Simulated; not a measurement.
zinc blende GaP, (110) cell, strained to Si -2.0% (held in plane at the lattice of Si strained by -2 %): strain -2.61 and -2.69 % in plane, +1.54 % along the normal after relaxing.

```
CELL_PARAMETERS angstrom
      3.79166     0.00000     0.00000
      0.00000     5.35800     0.00000
      0.00000     0.00000     3.95337
ATOMIC_POSITIONS crystal
  Ga 0.00000 0.99686 0.00000
  P  0.50000 0.25314 0.00000
  Ga 0.50000 0.49686 0.50000
  P  0.00000 0.75314 0.50000
```

Levels used, each named beside its values: PBE (plane waves to 420 eV, PAW); r2SCAN (plane waves to 500 eV, PAW); PBE with spin-orbit coupling (plane waves to 420 eV, PAW); HSE06 (plane waves to 420 eV, PAW); HSE06 with spin-orbit coupling (plane waves to 420 eV, PAW). Geometries and values that name no level are of the first. Values not marked SOC have no spin–orbit coupling; PBE gaps are too small against experiment. Its k-point mesh 8×6×8, Fermi–Dirac width 0.01 eV. HSE06 ran on meshes of its own (5×4×5, 5×3×4); its edges and gaps are taken over the mesh and over extra points off it, mostly where PBE has its edges.

All levels ran on one geometry.

```json
[
 {"level": "PBE", "mesh": "8×6×8", "gap (eV)": "1.14", "valence edge over the mean potential (eV)": "3.84", "conduction edge (eV)": "4.98"},
 {"level": "r2SCAN", "mesh": "8×6×8", "gap (eV)": "1.37", "valence edge over the mean potential (eV)": "3.66", "conduction edge (eV)": "5.02"},
 {"level": "HSE06", "mesh": "5×4×5", "gap (eV)": "…", "valence edge over the mean potential (eV)": "…", "conduction edge (eV)": "…"},
 {"level": "PBE+SOC", "mesh": "8×6×8", "gap (eV)": "1.13", "valence edge over the mean potential (eV)": "3.85", "conduction edge (eV)": "4.98"},
 {"level": "HSE06+SOC", "mesh": "5×3×4", "gap (eV)": "…", "valence edge over the mean potential (eV)": "…", "conduction edge (eV)": "…"}
]
```

Question: Fill in the missing entries.

Answer: 
- HSE06, gap (eV): 1.80
- HSE06, valence edge over the mean potential (eV): 3.40
- HSE06, conduction edge (eV): 5.20
- HSE06+SOC, gap (eV): 1.79
- HSE06+SOC, valence edge over the mean potential (eV): 3.42
- HSE06+SOC, conduction edge (eV): 5.20
